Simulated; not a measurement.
CsCl-type RbAu was calculated with PBE0 (plane waves, PAW).

Run with plane-wave cutoff 460 eV, 6×6×6 k mesh, Fermi–Dirac smearing 0.01 eV, scalar-relativistic PAW data made under PBE.

Cell (measured lattice):

```cif
data_AuRb
_chemical_formula_sum 'Au1 Rb1'
_space_group_name_H-M_alt 'Pm-3m'
_space_group_IT_number 221
_space_group_name_Hall '-P 4 2 3'
_cell_length_a 4.09800
_cell_length_b 4.09800
_cell_length_c 4.09800
_cell_angle_alpha 90.000
_cell_angle_beta 90.000
_cell_angle_gamma 90.000
loop_
_atom_site_label
_atom_site_type_symbol
_atom_site_symmetry_multiplicity
_atom_site_Wyckoff_symbol
_atom_site_fract_x
_atom_site_fract_y
_atom_site_fract_z
_atom_site_occupancy
Au1 Au 1 a 0.00000 0.00000 0.00000 1
Rb1 Rb 1 b 0.50000 0.50000 0.50000 1
```

Q: What does this level give for the band gap, smallest direct gap on the k points sampled and direct gap at Γ?

A: 
band gap: 0.86 eV (on the SCF k mesh)
smallest direct gap on the k points sampled: 2.37 eV
direct gap at Γ: 9.50 eV

Note: cell and atoms aren't relaxed at this level (pressure 1.0 GPa).

Spin–orbit coupling is not included; with these elements it can move the gap by several tenths of an eV or more.

Computed values are for the static lattice.

The result took very roughly 110 core-seconds.
